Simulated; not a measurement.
For BaTiO3 (Amm2, No. 38, 5 atoms in the cell; start mp-5777), PBEsol (plane waves, PAW) gives:

* **bulk modulus**: 122 GPa
* **cohesive energy**: 6.85 eV/atom
* **band gap**: 2.15 eV

Problem. What does r²SCAN (PAW) give for the same quantities?

Solution. 
- bulk modulus: 112 GPa (shrinks by 8.2 %)
- cohesive energy: 6.46 eV/atom (decreases by 0.39 eV/atom)
- band gap: 2.66 eV (rises by 0.51 eV)

Changes are worked out from the printed values.

Unless a cell is named, each level is at its own relaxed cell (PBEsol 12.68, r²SCAN 13.02 Å³/atom).

Levels without +SOC have no spin–orbit coupling; where heavier elements are present it shifts gaps, mostly down, and can invert bands. Density-functional gaps are differences of (generalised) Kohn–Sham levels.

Caveats: the bulk modulus is −V dP/dV from two relaxed cells at ±2 % in volume (PBEsol, r²SCAN); the relaxation could not lower the start's symmetry, so the cell can be a saddle point above a distorted one (PBEsol, r²SCAN). The program's density-functional and Hartree–Fock values are scalar-relativistic unless marked +SOC, with PAW data made under PBE.

A start named mp-… is a Materials Project structure, which need not be a measured phase.
